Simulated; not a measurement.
**What uniaxial strain ε_zz = −1.80 % does to SnO**

Start from SnO (space group P4/nmm, No. 129; a = 3.769 Å, c = 4.557 Å; layered, stacked along the Cartesian z axis; relaxed with 0.1 eV smearing). Axes: x, y, z lie along a, b, c of the conventional cell.

Perturbation: the cell is compressed by 1.80 % along z with no lateral relaxation; the atoms relax in the strained cell.

Level of theory: PBEsol-D3(BJ), PAW, 420 eV (no spin-orbit coupling). k-mesh 15×15×13 (Γ-centred); smearing 0.1 eV (Fermi–Dirac).

The volume per atom shrinks by 0.29 Å³, from 16.18 Å³ to 15.89 Å³ and the space group stays P4/nmm (No. 129). The shortest interatomic distance shrinks by 0.002 Å (2.211 Å → 2.209 Å) and the energy increases by 1.1 meV/atom. The pressure (mean of the normal stresses, compression positive) goes from zero to 0.7 GPa and the band gap is still zero. The largest internal atomic displacement comes out as 0.016 Å and the stress (xx, yy, zz, yz, xz, xy; compression positive) comes out as (0.4, 0.4, 1.2, 0.0, 0.0, 0.0) GPa.

No phonon test of stability was made. All final runs are without spin polarisation. The zero or small gap of SnO can change with the level of theory.
